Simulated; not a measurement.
A self-consistent single point of Mo3Os (Pm-3n, 8 atoms in the cell) with the unnamed code.

Method: PBEsol, PAW files made with PBE (plane waves; the unnamed code).

```yaml
crystal:
  lattice:
    - [4.97629, 0.00000, 0.00000]
    - [0.00000, 4.97629, 0.00000]
    - [0.00000, 0.00000, 4.97629]
  atoms:
    - { symbol: Mo, position: [0.25000, 0.00000, 0.50000] }
    - { symbol: Mo, position: [0.75000, 0.00000, 0.50000] }
    - { symbol: Mo, position: [0.50000, 0.75000, 0.00000] }
    - { symbol: Mo, position: [0.50000, 0.25000, 0.00000] }
    - { symbol: Mo, position: [0.00000, 0.50000, 0.75000] }
    - { symbol: Mo, position: [0.00000, 0.50000, 0.25000] }
    - { symbol: Os, position: [0.00000, 0.00000, 0.00000] }
    - { symbol: Os, position: [0.50000, 0.50000, 0.50000] }
```

Reference input (self-consistent single point, DFT, LDA (PW92), plane waves, PAW files made with PBE): basis.ecutwfc = 420 eV; kpoints.mp_grid.grid = 5 5 5; hamiltonian.xc = lda; hamiltonian.pseudopotentials = {kind: paw} (the program's default PAW files); scf.occupations.method = gaussian; scf.occupations.width = 0.2 eV. This run's input differs from it in these lines:

Unnamed-code input:
```diff
@@ -19,3 +19,3 @@
 hamiltonian:
-  xc: lda
+  xc: pbesol
   pseudopotentials: { paw: { folder: ./paw }, kind: paw }
```

Log, with long lists cut:

```
SCF iter   1: F=—  HF=-51895.968627 eV  |F-HF|=—  |Δ(HF+E_count)|=         —  Δρ=1.16e-1  dr2=2.34e1  ethr=3.10e-3  ⟨swp⟩=5.0  Hψ=2129  notcnv=0
all-band conjugate gradients solve this SCF's bands
preconditioner: auto → Kerker (q_TF=auto, 2.701 Å⁻¹)
SCF iter   2: F=—  HF=-51891.330058 eV  |F-HF|=—  |Δ(HF+E_count)|=    4.64e0  Δρ=6.32e-2  dr2=6.56e0  ethr=3.10e-3  ⟨swp⟩=2.1  Hψ=1296  notcnv=0  defer=28
   [... lines left out ...]
SCF iter   5: F=—  HF=-51889.649330 eV  |F-HF|=—  |Δ(HF+E_count)|=   2.87e-3  Δρ=8.61e-4  dr2=1.68e-3  ethr=1.92e-5  ⟨swp⟩=1.8  Hψ=749  notcnv=0  defer=28
SCF iter   6: F=—  HF=-51889.649067 eV  |F-HF|=—  |Δ(HF+E_count)|=   2.63e-4  Δρ=8.85e-5  dr2=1.53e-5  ethr=1.45e-6  ⟨swp⟩=2.0  Hψ=917  notcnv=0  defer=28
SCF iter   7: F=—  HF=-51889.649071 eV  |F-HF|=—  |Δ(HF+E_count)|=   4.25e-6  Δρ=5.98e-6  dr2=4.21e-8  ethr=8.62e-11  ⟨swp⟩=8.8  Hψ=3322  notcnv=0
SCF iter   8: F=-51889.649071 eV  HF=-51889.649071 eV  |F-HF|=4.30e-9  |Δ(HF+E_count)|=   8.34e-9  Δρ=1.49e-6  dr2=5.29e-9  ethr=3.63e-11  ⟨swp⟩=2.0  Hψ=2113  notcnv=0
SCF 1 converged in 8 iterations: F = -51889.649071 eV  dr2 = 5.29e-9
Free energy (F): -51889.649071 eV
Internal energy: -51889.466043 eV  (E = F + TS)
E sigma→0 (E₀):  -51889.557557 eV
Entropy (-TS):   -0.183029 eV (-22.879 meV/atom)
Fermi energy:    21.649366 eV
--- Forces (eV/Å), atoms counted from 1 ---
  atom   1  Mo     0.00000000    -0.00000000     0.00000000
   [... zero for the other atoms too ...]
--- Stress (GPa, compression-positive) ---
       -5.818392       0.000000       0.000000
        0.000000      -5.818392       0.000000
        0.000000       0.000000      -5.818392
  P = ⅓ Tr σ = -5.8184 GPa (-58.184 kbar)
  The stress holds the Pulay correction. Without it, at fixed plane waves, as pw.x and ABINIT print it: P = -5.8579 GPa
```

The run converged in 8 iterations. Against the reference run the pressure goes from -10.71 to -5.82 GPa.

The starting cell comes from a database of computed structures (which also holds hypothetical and non-ambient phases and stackings), without a prior relaxation at this level. Spin polarisation is off. With a pressure of about -6 GPa the cell is away from its equilibrium volume at this level. The unnamed code's pressure includes its estimate of the finite-basis (Pulay) stress.
